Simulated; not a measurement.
# Effect of Li interstitial (started 2.39 Å from the nearest host atom), symmetric start on CsPbCl3

Base system: a 10-atom supercell of CsPbCl3 in the cubic perovskite structure (space group Pm-3m, No. 221; a = 5.619 Å) at its relaxed geometry.

Now apply this change: one Li atom is added in an open site, starting 2.39 Å from the nearest host atom, atoms relaxed at fixed cell.

Computed with PBEsol, PAW, 420 eV (no spin-orbit coupling), earlier PAW set. Γ-centred 4×4×4 mesh, Fermi–Dirac width 0.01 eV.

| quantity | base | changed | shift |
|---|---|---|---|
| pressure | 0.0 GPa | 1.3 GPa | +1.35 GPa |
| largest displacement of a host atom from its site in the perfect cell, relative to the Pb atoms | – | 1.10 Å | – |
| final site of the added atom | – | 3 Cl at 2.19–2.24 Å (trigonal planar) | – |

Final structure:

```yaml
crystal:
  lattice:
    - [5.61876, -5.61876, 0.00000]
    - [0.00000, 5.61876, -5.61876]
    - [0.00000, 5.61876, 5.61876]
  atoms:
    - { symbol: Cs, position: [0.00000, 0.01820, 0.94664] }
    - { symbol: Cs, position: [0.00000, 0.54650, 0.47346] }
    - { symbol: Pb, position: [0.53498, 0.26122, 0.76630] }
    - { symbol: Pb, position: [0.46502, 0.72625, 0.23132] }
    - { symbol: Cl, position: [0.00000, 0.94814, 0.54511] }
    - { symbol: Cl, position: [0.00000, 0.59101, 0.90017] }
    - { symbol: Cl, position: [0.34783, 0.41343, 0.42668] }
    - { symbol: Cl, position: [0.65217, 0.06560, 0.07886] }
    - { symbol: Cl, position: [0.49939, 0.97652, 0.51538] }
    - { symbol: Cl, position: [0.50061, 0.47713, 0.01599] }
    - { symbol: Li, position: [0.00000, 0.14267, 0.35010] }
```

The cell is small, so the values are those of an ordered compound at a high defect concentration; dilute-limit values will differ. A case with no gap was solved on a k-mesh chosen for an insulator, which is coarse for it. The defect started on the symmetric site and kept its symmetry, so it may sit on a saddle. Starting moments died away, wholly or in part, for Li interstitial (started 2.39 Å from the nearest host atom); another magnetic solution may exist. Many cubic perovskites are stable only at high temperature; tilts and polar distortions were not tested. The defect cell is spin-polarised and ends with 0.0 μB. This is not the structure that CsPbCl3 has at room temperature and ambient pressure.
